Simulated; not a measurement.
Take CuI in the zinc blende structure (space group F-43m, No. 216; a = 5.862 Å) as the base. Axes: x, y, z lie along the cube axes.

Structures relaxed with LDA (PAW; 420 eV plane waves; without spin-orbit coupling).

Base:

Simulated powder pattern, Cu Kα1, λ = 1.54056 Å (kinematic, ideal powder, no thermal factors, no anomalous dispersion; the 14 strongest lines at most, above 2 %, up to 2θ = 90°):

```
2θ (°)  I/Imax (%)    hkl
------  ----------  -----
26.31          100  (111)
30.47          7.7  (200)
43.64           69  (220)
51.68           45  (311)
54.16          2.1  (222)
63.42           11  (400)
69.89           18  (331)
71.98          3.0  (420)
80.14           22  (422)
86.13           14  (333)
```

Modification: a pure shear with ε_xy = ε_yx = 0.0200, atoms relaxed at fixed cell.

After the change:

Simulated powder pattern, Cu Kα1, λ = 1.54056 Å (kinematic, ideal powder, no thermal factors, no anomalous dispersion; the 14 strongest lines at most, above 2 %, up to 2θ = 90°):

```json
[
 {"2θ (°)": "25.96", "I/Imax (%)": "97", "hkl": "(111)"},
 {"2θ (°)": "26.68", "I/Imax (%)": "100", "hkl": "(1 1 -1)"},
 {"2θ (°)": "42.74", "I/Imax (%)": "24", "hkl": "(202)"},
 {"2θ (°)": "43.65", "I/Imax (%)": "91", "hkl": "(220)"},
 {"2θ (°)": "44.57", "I/Imax (%)": "21", "hkl": "(2 0 -2)"},
 {"2θ (°)": "51.10", "I/Imax (%)": "32", "hkl": "(311)"},
 {"2θ (°)": "51.48", "I/Imax (%)": "17", "hkl": "(131)"},
 {"2θ (°)": "51.88", "I/Imax (%)": "13", "hkl": "(1 3 -1)"},
 {"2θ (°)": "52.31", "I/Imax (%)": "27", "hkl": "(3 1 -1)"},
 {"2θ (°)": "63.46", "I/Imax (%)": "14", "hkl": "(400)"},
 {"2θ (°)": "69.41", "I/Imax (%)": "10", "hkl": "(331)"},
 {"2θ (°)": "70.42", "I/Imax (%)": "13", "hkl": "(3 3 -1)"},
 {"2θ (°)": "78.90", "I/Imax (%)": "15", "hkl": "(422)"},
 {"2θ (°)": "81.48", "I/Imax (%)": "14", "hkl": "(4 2 -2)"}
]
```

The indices refer to the base's conventional cell; one index is shown for lines that coincide. In the pattern after the change they are written in the order x, z, y, so that the line given there as (202) is (220) in the axes above. The space group is now Imm2 (No. 44).

The cells carry an imposed strain or load. Whether these cells are dynamically stable was not tested. All final runs are without spin polarisation.
